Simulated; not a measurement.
Consider AlAs in the zinc blende structure (space group F-43m, No. 216; a = 5.728 Å). Axes: x, y, z lie along the cube axes.

The values are results of PBE (PAW, scalar-relativistic without spin-orbit coupling), earlier PAW set, not measurements.

A first run, uniaxial strain ε_xx = −2.15 %, gives secant values C11 ≈ 110 GPa and C12 ≈ 53 GPa from its stress. A second run applies uniaxial stress, 2 GPa compression along x.

**Question.** What does linear elasticity predict for Young's modulus in the second run, and what does the run give?

**Answer.** Linear elasticity: (C11 − C12)(C11 + 2 C12)/(C11 + C12) = 76 GPa. The run gives 68 GPa; any difference comes from nonlinear terms at these strains and numerical noise.

Stability under load was not tested beyond the relaxation.
